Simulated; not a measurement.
**Effect of uniaxial strain ε_zz = −1.50 % on CdIn2Te4**

The parent structure is CdIn₂Te₄ (space group I-4, No. 82; a = 6.2338 Å, c = 12.4200 Å). Axes: x, y, z lie along a, b, c of the conventional cell.

Modification: uniaxial strain ε_zz = −1.50 %, all other strain components held at zero; the atoms relax in the strained cell.

Calculations: PBEsol/PAW, no SOC. Γ-centred 8×8×8 mesh, Fermi–Dirac width 0.05 eV.

The volume per atom shrinks by 0.517 Å³, from 34.47 Å³ to 33.96 Å³ and the space group stays I-4 (No. 82). The shortest interatomic distance falls by 0.6 pm, from 280.3 pm to 279.7 pm and the energy goes up by 1.0 meV/atom. The band gap grows by 0.02 eV to 0.82 eV and the gap character remains direct at Γ. The width of the top valence band grows by 0.06 eV, from 1.03 eV to 1.09 eV and the electron mass becomes 0.13 mₑ along z, 0.072 mₑ across (at Γ) (base: 0.12 mₑ along c, 0.073 mₑ across (at Γ)). The valence-band top at Γ (three highest levels, from the VBM) is still 0.00, 0.00, -0.21 eV and the stress (xx, yy, zz, yz, xz, xy; compression positive) amounts to (0.34, 0.34, 0.61, 0.00, 0.00, 0.00) GPa.

Spin-orbit coupling, missing from the scalar runs, can matter with Te. Masses are band curvatures over ±0.01 Å⁻¹ around the edge. Stability against distortions was not tested.
